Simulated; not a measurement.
Take InN in the zinc blende structure (space group F-43m, No. 216) as the base.

Space group F-43m (No. 216); a = 4.987 Å, b = 4.987 Å, c = 4.987 Å, α = 90.00°, β = 90.00°, γ = 90.00°

```csv
atom,site,symmetry,x,y,z
N,4c,-43m,0.2500,0.2500,0.2500
In,4a,-43m,0.0000,0.0000,0.0000
```
(The calculation used a cell of 2 atoms; values per cell refer to that cell.)

The other end (x = 1) is GaN in the zinc blende structure (space group F-43m, No. 216): 11.38 Å³/atom, gap 1.70 eV; this end may not be an ambient phase.

Level of theory: PBEsol (PAW; 420 eV plane waves; spin-orbit coupling left out).

Base values:

| Item | Value |
|---|---|
| Shortest interatomic distance | 2.159 Å |
| Band gap | zero |

Modification: Ga replaces 75.0 % of the In, ordered in a cell of 8 atoms (starting symmetry Pmm2) and fully relaxed.

Tabulated Pauling electronegativity and covalent radius: In 1.78, 1.42 Å; Ga 1.81, 1.22 Å.

Starting cell:

```yaml
crystal:
  lattice:
    - [0.00000, -2.31501, -2.31501]
    - [-4.63002, 0.00000, 0.00000]
    - [0.00000, 4.63002, -4.63002]
  atoms:
    - { symbol: N, position: [0.50000, 0.25000, 0.00000] }
    - { symbol: N, position: [0.00000, 0.75000, 0.75000] }
    - { symbol: N, position: [0.50000, 0.25000, 0.50000] }
    - { symbol: N, position: [0.00000, 0.75000, 0.25000] }
    - { symbol: Ga, position: [0.00000, 0.00000, 0.00000] }
    - { symbol: Ga, position: [0.50000, 0.50000, 0.75000] }
    - { symbol: In, position: [0.00000, 0.00000, 0.50000] }
    - { symbol: Ga, position: [0.50000, 0.50000, 0.25000] }
```

Question: What happens to the shortest interatomic distance, band gap and gap character?

Answer: The shortest interatomic distance decreases by 0.2187 Å to 1.941 Å; the band gap changes from zero to 0.86 eV; the gap character (in this cell's own zone, which can be folded) amounts to direct at Γ.

These are small ordered cells, not random alloys; other orderings at the same x differ. No phonon test of stability was made. The final runs are not spin-polarised. This is not the structure that InN has at room temperature and ambient pressure. This is not the structure that GaN has at room temperature and ambient pressure. The zero or small gap of InN can change with the level of theory. Labels are those of the standard path for the cell's own space group.
